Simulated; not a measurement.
All values below come from PBE (plane waves to 420 eV, PAW).

Planar average of the electrostatic potential across the slab, in eV from the Fermi level, for the (22-41) surface of TiB2 in its 1x1 cell (cut with top plane Ti, bottom plane 2 B), outermost plane spacing 0.37 Å in the ideal cut:

```
z (Å)  V (eV)
-----  ------
3.94     4.79
4.22     4.79
4.50     4.79
4.78     4.79
5.06     4.79
5.34     4.79
5.62     4.78
5.91     4.76
6.19     4.72
6.47     4.65
6.75     4.49
7.03     4.16
7.31     3.47
7.59     2.02
7.88    -1.11
8.16    -4.53
8.44    -7.22
8.72    -8.99
9.00    -9.74
9.28   -10.19
9.56    -9.61
9.84    -9.16
10.12   -9.22
10.41   -9.65
10.69  -10.01
10.97   -9.84
11.25   -9.56
11.53   -9.47
11.81   -9.61
12.09   -9.86
12.38   -9.86
12.66   -9.67
12.94   -9.64
13.22   -9.72
13.50   -9.98
13.78  -10.05
14.06   -9.79
14.34   -9.64
14.62   -9.61
14.91   -9.78
15.19   -9.95
15.47   -9.72
15.75   -9.38
16.03   -9.25
16.31   -9.45
16.59   -9.82
16.88   -9.82
17.16   -9.73
17.44   -9.74
17.72   -9.58
18.00   -9.73
18.28   -9.14
18.56   -7.51
18.84   -4.35
19.12   -0.99
19.41    1.14
19.69    2.56
19.97    3.22
20.25    3.53
20.53    3.68
20.81    3.75
21.09    3.79
21.38    3.81
21.66    3.82
21.94    3.82
22.22    3.83
22.50    3.83
22.78    3.83
23.06    3.83
```

Model: 45-atom slab, B30Ti15, 10.7 Å thick at the start, 8x6x1 mesh, Fermi-Dirac 0.1 eV, dipole correction, all atoms relaxed; held to the part of the start's symmetry that mesh and held atoms allow; no spin, no spin-orbit, no U.

Question: The surface cell has an area of 34.78 Å². What dipole along the normal does the step between the two vacuum levels imply?

Answer: the top vacuum level lies 0.96 eV below the bottom one; p = −ε₀ A ΔV (ε₀ = 0.005526 e/(V·Å)) gives 0.19 e·Å a cell.
